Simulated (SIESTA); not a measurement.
Several settings converged on a (001) slab of BN (cut from a parent of space group no. 194; 4 atoms in the cell)

```xyz
4
Lattice="2.4915 0.0000 0.0000 -1.2457 2.1577 0.0000 0.0000 0.0000 17.3134" Properties=species:S:1:pos:R:3 pbc="T T T"
B      1.2457     0.7192     7.0000
B      0.0000     1.4385    10.3134
N      0.0000     1.4385     7.0000
N      1.2457     0.7192    10.3134
```

Base method: GGA PBE, numerical atomic orbitals DZP, PseudoDojo PBE standard norm-conserving potentials (rewritten from UPF to PSML) in SIESTA 5.4.2.

Base settings: XC.functional = GGA; XC.authors = PBE; potentials = PseudoDojo PBE standard; PAO.BasisSize = DZP; PAO.EnergyShift = 0.01 Ry; MeshCutoff = 300 Ry; kgrid.MonkhorstPack = 5 5 1; OccupationFunction = FD; ElectronicTemperature = 116.05 K; MaxSCFIterations = 150.

**The vacuum**

The mesh stays at the base's, so the ladder's end is converged at best in this setting alone.

Only quantities that move along the ladder and can be compared are tabulated; forces are left out, as grid noise moves with the cell.

| vacuum between outermost atoms (Å) | free energy less the last step's (meV/atom) |
|---|---|
| 3.0 | 33.95 |
| 4.0 | 3.18 |
| 5.0 | 1.67 |
| 6.0 | 0.33 |
| 7.0 | 0.00 |
| 8.0 | 0.00 |
| 10.0 | 0.00 |
| 12.0 | 0.00 |
| 14.0 | -0.01 |
| 17.0 | 0.00 |
| 20.0 | 0.00 |
| 25.0 | 0.00 |
| 30.0 | 0.00 |

Smallest vacuum between outermost atoms (Å) that holds the free energy within 2 meV/atom of the last step, with all finer ones: 5.0; the step before is off by 3.2 meV/atom.

**The k-point mesh**

Only quantities that move along the ladder and can be compared are tabulated.

| kgrid.MonkhorstPack | free energy less the last step's (meV/atom) | largest difference of a force vector from the last step's (eV/Å) |
|---|---|---|
| 3 3 1 | 45.06 | 0.010 |
| 4 4 1 | 8.52 | 0.006 |
| 5 5 1 | 3.93 | 0.002 |
| 6 6 1 | 0.04 | 0.000 |
| 7 7 1 | 0.07 | 0.000 |
| 8 8 1 | 0.00 | 0.000 |
| 9 9 1 | -0.02 | 0.000 |
| 11 11 1 | 0.00 | 0.000 |
| 13 13 1 | 0.00 | 0.000 |
| 15 15 1 | 0.00 | 0.000 |
| 18 18 1 | 0.00 | 0.000 |
| 21 21 1 | 0.00 | 0.000 |
| 24 24 1 | 0.00 | 0.000 |
| 28 28 1 | 0.00 | 0.000 |

Coarsest kgrid.MonkhorstPack that holds the free energy within 2 meV/atom of the last step, with all finer ones: 6 6 1; the step before is off by 3.9 meV/atom.

Coarsest kgrid.MonkhorstPack that holds the forces within 0.005 eV/Å of the last step, with all finer ones: 5 5 1; the step before is off by 0.006 eV/Å.

On the base run: the starting cell has typed, rounded lattice constants, without a prior relaxation at this level. The slab is cut from that crystal, and its faces are unrelaxed. Its lattice was rescaled by up to half a per cent. Spin polarisation is off, which suits this slab of two whole BN layers: the cut runs between layers and breaks no covalent bonds. Values carry the incompleteness of an atom-centred basis.
